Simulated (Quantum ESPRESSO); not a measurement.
Worked example: self-consistent single point of NdCuSi (P3m1, 3 atoms in the cell) in Quantum ESPRESSO.

Level of theory: LDA (PZ), PSlibrary PAW (LDA) pseudopotentials (plane waves; Quantum ESPRESSO 7.5).

The change in words: lattice scaled by 0.98; ecutwfc: 50 Ry → 56 Ry; ecutrho: 400 Ry → 336 Ry; input_dft: pz → default; pseudopotentials: {Nd: Nd.GGA-PBE-paw-v1.0.UPF, Si: Si.pbe-n-rrkjus_psl.1.0.0.UPF, Cu: Cu_pbe_v1.2.uspp.F.UPF} → {Nd: Nd.pz-spdfn-kjpaw_psl.1.0.0.UPF, Si: Si.pz-n-kjpaw_psl.1.0.0.UPF, Cu: Cu.pz-dn-kjpaw_psl.1.0.0.UPF}. Reference geometry:
```
NdCuSi
1.0
    4.10529     0.00000     0.00000
   -2.05265     3.55529     0.00000
    0.00000     0.00000     4.11554
Nd Si Cu
1 1 1
Direct
  0.66667   0.33333   0.01215
  0.33333   0.66667   0.50000
  0.00000   0.00000   0.50000
```
Moments meant for the start (each program seeds them in its own way; μB, in the order of the atoms Nd Si Cu): 3.0 0.0 0.0.

Reference input (self-consistent single point, DFT, LDA (PZ), plane waves, SSSP 1.1.2 efficiency (PBE) pseudopotentials): ecutwfc = 50 Ry; ecutrho = 400 Ry; occupations = smearing; smearing = gauss; degauss = 0.0073499 Ry; nspin = 2; input_dft = pz; K_POINTS = automatic 3 3 3 0 0 0; conv_thr = 1e-11 Ry; mixing_beta = 0.4. This run's input differs from it in these lines:

```diff
@@ -12,4 +12,4 @@
   ntyp = 3,
-  ecutwfc = 50,
-  ecutrho = 400,
+  ecutwfc = 56,
+  ecutrho = 336,
   occupations = 'smearing',
@@ -18,4 +18,3 @@
   nspin = 2,
-  starting_magnetization(1) = 0.214,
-  input_dft = 'pz',
+  starting_magnetization(1) = 0.125,
 /
@@ -26,9 +25,9 @@
 ATOMIC_SPECIES
-Nd   144.2420  Nd.GGA-PBE-paw-v1.0.UPF
-Si    28.0850  Si.pbe-n-rrkjus_psl.1.0.0.UPF
-Cu    63.5460  Cu_pbe_v1.2.uspp.F.UPF
+Nd   144.2420  Nd.pz-spdfn-kjpaw_psl.1.0.0.UPF
+Si    28.0850  Si.pz-n-kjpaw_psl.1.0.0.UPF
+Cu    63.5460  Cu.pz-dn-kjpaw_psl.1.0.0.UPF
 ATOMIC_POSITIONS angstrom
-Nd    2.052645165    1.185095238    0.049999683
-Si    0.000000000    2.370190477    2.057769500
-Cu    0.000000000    0.000000000    2.057769500
+Nd    2.011592130    1.161393258    0.048999687
+Si    0.000000000    2.322786516    2.016614000
+Cu    0.000000000    0.000000000    2.016614000
 K_POINTS automatic
@@ -36,5 +35,5 @@
 CELL_PARAMETERS angstrom
-   4.105290329     0.000000000     0.000000000
-  -2.052645165     3.555285715     0.000000000
-   0.000000000     0.000000000     4.115539000
+   4.023184261     0.000000000     0.000000000
+  -2.011592130     3.484179774     0.000000000
+   0.000000000     0.000000000     4.033228000
```

Output (repeated stretches shortened):

```
     Self-consistent Calculation

     iteration #  1     ecut=    56.00 Ry     beta= 0.40

     negative rho (up, down):  8.862E+02 8.881E+02

     total energy              =   -4442.91731608 Ry
     estimated scf accuracy    <16538557.28736947 Ry

     total magnetization       =     0.53 Bohr mag/cell
     absolute magnetization    =     9.61 Bohr mag/cell

     iteration #  2     ecut=    56.00 Ry     beta= 0.40

     negative rho (up, down):  1.312E+03 1.321E+03

     total energy              =  -37041.02333495 Ry
     estimated scf accuracy    < 1769859.31299726 Ry

     total magnetization       =    -0.36 Bohr mag/cell
   [... lines left out ...]
     c_bands:  1 eigenvalues not converged

     negative rho (up, down):  2.197E+03 2.197E+03

     total energy              =  -50634.41459839 Ry
     estimated scf accuracy    <          3.8E-10 Ry

     total magnetization       =     0.00 Bohr mag/cell
     absolute magnetization    =     0.00 Bohr mag/cell

     iteration # 28     ecut=    56.00 Ry     beta= 0.40

 %%%%%%%%%%%%%%%%%%%%%%%%%%%%%%%%%%%%%%%%%%%%%%%%%%%%%%%%%%%%%%%%%%%%%%%%%%%%%%
     Error in routine c_bands (1):
     too many bands are not converged
 %%%%%%%%%%%%%%%%%%%%%%%%%%%%%%%%%%%%%%%%%%%%%%%%%%%%%%%%%%%%%%%%%%%%%%%%%%%%%%

     stopping ...
```

The program stopped with an error at about iteration 28. The run had gone astray long before: a negative density of about 2.2E+03 in each spin channel is impossible for a cell with 39 valence electrons. The total energies and the zero moment are therefore unphysical, however small the estimated scf accuracy became.  The full log also holds: “c_bands:  5 eigenvalues not converged”.

The starting cell comes from a database of computed structures (which also holds hypothetical and non-ambient phases and stackings), without a prior relaxation at this level. Its lattice was rescaled by up to half a per cent. One atom was moved a little off its site on purpose. For this run, on top of that: lattice scaled by 0.98. Spin-orbit coupling is off.

Cost on one core of a shared machine: roughly 2 min.
